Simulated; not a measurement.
## F on the 1x1 (100) surface of rock-salt ZrC (cut with top plane C + Zr), one in a 1x1 cell, started at the site 'top Zr'

Host crystal: rock-salt ZrC, a metal or without a clear band gap (PBE).

The numbers are results of PBE (plane waves to 420 eV, PAW), not measurements.

Model: 9-atom slab, 7.0 Å thick at the start under the adsorbate (thin: gaps and levels are the slab's own), 8x8x1 mesh, Fermi-Dirac 0.1 eV, dipole correction, 4 atoms held, the rest relaxed; start symmetry kept, larger cells not searched; no spin, no spin-orbit, no U, no dispersion correction. At the end it is bonded to Zr. In PBE it is, or lies within 0.03 eV of, the lowest of the starts that converged.

```
Item                                                                                                                    Result
--------------------------------------------------------------------------------------  --------------------------------------
adsorption energy against ½ F2(g)                                                                                     -2.83 eV
work function of the top face                                                                                          8.66 eV
change of the work function                                                                                            4.73 eV
change of the step from the bottom to the top vacuum level, against the clean slab                                     4.59 eV
energy released by relaxation                                                                                          1.66 eV
height of the binding atom over the mean of the host atoms within 0.3 Å of the top one                                 1.896 Å
nearest host atoms of the binding atom                                                  Zr at 1.90 Å, C at 3.23 Å, C at 4.55 Å
largest move of a host atom                                                                                             0.35 Å
cost                                                                                           around 110 core-seconds (rough)
```

A negative adsorption energy means that the adsorbate is more stable on the surface than in its reference.
